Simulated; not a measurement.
A periodic model of amorphous Si17O40 on fcc Cu (111): The frame is taken from a snapshot of dynamics held at 300 K (mean kinetic temperature of the stretch 322 K), run with the CHGNet potential and a short-range wall. O atoms were pushed apart under 1.9 Å during the dynamics, to hinder bonds among them. The film was packed at a set density and make-up, and crystal atoms are held in the hot stages. The stretch lasted under a few ps.

```xyz
105
Lattice="7.7004 0.0000 0.0000 0.0000 8.8917 0.0000 0.0000 0.0000 21.3886" Properties=species:S:1:pos:R:3 pbc="T T T"
Cu     7.6594     1.6991     0.6221
Cu     1.2318     3.8822     0.5779
Cu     7.6813     6.0779     0.3636
Cu     1.5370     8.2217     0.5209
Cu     2.0438     1.9602    20.4210
Cu     3.6186     3.5846     0.2131
Cu     2.6083     6.0087     0.2549
Cu     4.0064     8.0745    21.1852
Cu     5.2465     1.3857     0.2632
Cu     6.3730     3.6867     0.1946
Cu     5.2783     6.0176     0.4911
Cu     6.5895     8.2678    20.2590
Cu     1.1001     0.8076     2.5476
Cu     7.6509     3.0823     2.6332
Cu     1.3372     5.1867     2.4764
Cu     0.1060     7.4449     2.4032
Cu     3.6303     0.7082     2.3840
Cu     2.6536     2.9259     2.4738
Cu     3.9419     5.1189     2.1404
Cu     2.6140     7.3153     2.3369
Cu     6.3601     0.4702     2.3736
Cu     5.2517     2.7505     2.3615
Cu     6.5553     5.3076     2.3755
Cu     5.0634     7.2359     2.5930
Cu     0.1375     8.7785     4.6562
Cu     1.2650     2.2018     4.7018
Cu     7.6844     4.3643     4.7264
Cu     1.2197     6.5258     4.5783
Cu     2.6035     8.6478     4.5376
Cu     3.7776     2.0229     4.4663
Cu     2.5440     4.3840     4.4062
Cu     3.8588     6.2729     4.6147
Cu     5.1580     8.7470     4.4881
Cu     6.4304     2.1341     4.4848
Cu     5.3413     4.2190     4.4198
Cu     6.5216     6.6181     4.6709
Cu     0.1194     1.3756     6.5918
Cu     1.4326     3.7236     6.6087
Cu     0.0995     5.7771     6.8298
Cu     1.3941     7.8901     6.6795
Cu     2.7535     1.2502     6.5743
Cu     3.9661     3.7187     6.3299
Cu     2.6743     5.7187     6.9009
Cu     3.9359     7.8748     6.5042
Cu     5.0590     1.2717     6.4229
Cu     6.5734     3.2772     6.6125
Cu     5.4205     5.7370     6.6688
Cu     6.5428     8.0823     6.8595
Si     7.1491     3.6605     9.7274
Si     6.5899     8.2589    16.1204
Si     5.3769     1.5945    14.4852
Si     4.0035     2.0612    11.7401
Si     7.5322     3.8699    13.7569
Si     5.3310     1.5179    17.2719
Si     2.7096     6.8978     9.6683
Si     0.5181     4.6070    19.2212
Si     1.1267     6.3722    14.9595
Si     2.7757     5.5865    17.4102
Si     1.0834     7.8822    12.3168
Si     4.4140     7.8593    18.0754
Si     6.6610     5.8144    11.4962
Si     1.0095     2.1170    11.8584
Si     4.4035     4.7302    10.3878
Si     4.6772     0.4313     9.1751
Si     5.3213     4.3011    18.7648
O      4.6504     2.0731    15.9238
O      6.7686     0.6375    17.1758
O      3.7517     1.4101     8.2359
O      6.7325     5.0997    18.5862
O      7.5795     5.0901    10.3355
O      4.0779     7.8222     9.3666
O      0.7399     0.6066    12.5010
O      0.4369     0.2945    20.7661
O      1.5726     4.6805    17.9485
O      0.1744     3.1656     8.3342
O      0.1922     7.3939    15.8037
O      5.9540     0.1280    14.7887
O      2.4965     6.0071    15.8609
O      4.2104     0.6041    17.9936
O      0.5621     3.1061    19.8827
O      5.0281     7.4095    19.6229
O      0.2938     4.9870    14.7789
O      4.2386     3.6719    11.5775
O      2.4362     1.9660    11.1624
O      4.3438     1.6272    13.2703
O      4.1322     4.8038    17.7190
O      5.5356     3.8599     9.4962
O      5.6462     2.7828    18.2860
O      7.5104     2.4743    10.8489
O      4.8274     1.0114    10.7262
O      6.5502     2.7322    14.2997
O      1.7362     7.0584     8.3950
O      1.0722     5.7787    20.2359
O      5.1247     6.0598    11.1249
O      2.9683     7.0241    18.0808
O      6.6738     4.7432    12.7177
O      2.0663     7.5366    11.0409
O      1.1671     3.1497    13.1637
O      6.1863     0.3480     8.5338
O      5.3305     7.3911    16.8214
O      1.6186     7.1586    13.6396
O      7.3432     7.1793    11.9779
O      3.4964     1.0552    21.1065
O      2.9761     5.2733     9.8135
O      4.8859     4.2955    20.3194
```

Method: PBE, scalar-relativistic without spin-orbit coupling (plane waves to 420 eV, PAW). Sampling: a 2×2×1 Γ-centred mesh; Fermi-Dirac width 0.1 eV; no spin polarisation.

What static pressure (without the ions' kinetic part) does the frame have on this sampling and cutoff?

0.84 GPa

What forces act on the atoms?


```
atom     Fx     Fy     Fz
----  -----  -----  -----
Cu1   -0.17  -0.64  -0.40
Cu2   -0.20  -0.75  -0.43
Cu3    0.01   0.18   0.31
Cu4   -0.25   0.50  -0.30
Cu5   -0.33   0.34  -0.05
Cu6    0.06  -0.26   0.34
Cu7   -0.07  -0.35  -0.26
Cu8   -0.24  -0.16   0.52
Cu9    0.13   0.12   0.33
Cu10  -0.05   0.31   0.60
Cu11  -0.38   0.35  -1.22
Cu12   0.33   0.25   0.41
Cu13   0.71  -0.01   0.47
Cu14   0.41  -0.14  -0.52
Cu15   0.03   0.36   0.25
Cu16  -0.25  -0.29   0.52
Cu17   0.56  -0.54  -0.39
Cu18  -0.47   0.15  -0.49
Cu19  -0.49  -0.70   1.31
Cu20   0.43  -0.07   0.88
Cu21  -0.42   0.56   0.21
Cu22  -0.57   0.28  -0.34
Cu23  -0.13  -0.61   0.65
Cu24   0.26   0.53  -0.19
Cu25  -0.59   0.02   0.02
Cu26   0.47  -0.31  -0.66
Cu27   0.42   0.42  -0.38
Cu28   0.71  -0.03   0.03
Cu29   0.06   0.16  -0.22
Cu30   0.35   0.34  -0.28
Cu31  -0.09  -0.54   0.60
Cu32   0.32   0.81  -0.03
Cu33   0.13  -0.11  -0.12
Cu34  -0.02  -1.14   0.22
Cu35  -0.70   0.63  -0.37
Cu36  -0.42   0.12  -0.05
Cu37   0.31  -0.96   0.81
Cu38  -0.13  -0.85   0.74
Cu39   0.04   0.16  -0.24
Cu40  -0.06   0.67  -0.06
Cu41  -1.14   0.21   0.44
Cu42   0.07  -0.35   0.25
Cu43   0.33   0.57  -0.33
Cu44   0.42  -0.23   0.07
Cu45   1.00   0.26   0.87
Cu46  -0.63   1.50   0.72
Cu47  -0.73  -0.12  -0.34
Cu48  -0.42   0.15   0.39
Si49   0.65  -1.77  -0.84
Si50  -1.35   0.39   0.07
Si51   0.32   1.85   1.18
Si52  -0.28  -0.70  -2.13
Si53  -0.36  -0.06  -0.65
Si54   0.89   2.05   2.09
Si55  -0.02   2.30   0.53
Si56   0.42   0.49  -1.47
Si57   1.59  -1.10   1.49
Si58  -0.37  -0.07  -0.95
Si59  -1.07   1.01  -1.99
Si60  -1.19  -0.82   1.99
Si61   1.55   0.04   1.37
Si62   0.08  -1.42   1.50
Si63   1.29  -0.31   0.96
Si64   0.89   0.72   0.61
Si65  -0.65  -0.44  -2.02
O66    0.39  -0.34  -1.59
O67   -0.47   0.20  -0.34
O68   -0.19  -0.09  -0.32
O69    1.01  -0.32   0.72
O70    0.47   1.05  -0.15
O71   -1.18  -1.53  -0.33
O72    0.32  -1.02  -0.03
O73   -0.56  -0.12  -0.42
O74   -1.04  -0.40   0.52
O75   -0.42   0.70  -0.44
O76   -0.54   0.48   0.50
O77    0.70  -1.37  -0.32
O78   -1.15  -0.11  -1.46
O79   -0.54  -1.44   0.52
O80    0.05   0.33   0.14
O81    0.19   0.70  -1.29
O82    0.81   1.13   1.42
O83   -0.38  -0.93   1.02
O84    1.45  -0.04   0.19
O85   -0.69  -0.08  -0.65
O86    1.83  -0.77   0.65
O87   -1.27   0.77  -0.68
O88   -0.06  -1.23  -0.50
O89   -0.38   0.82  -0.46
O90   -0.67   1.26   0.72
O91   -0.55  -1.05   0.37
O92   -0.35  -0.51  -0.62
O93    0.17  -0.01   0.04
O94   -0.94  -0.83  -1.34
O95    0.93   2.45   0.91
O96   -0.42   0.03  -0.69
O97    0.09  -0.08   0.28
O98   -0.30  -0.40  -1.18
O99   -0.01  -0.56  -1.15
O100   1.19  -0.02  -0.64
O101   0.64  -0.23   0.49
O102  -0.06   0.52  -0.08
O103  -0.30  -0.04  -0.15
O104   1.06  -0.11  -0.26
O105   0.16   0.29   0.54
```
(forces in eV/Å)
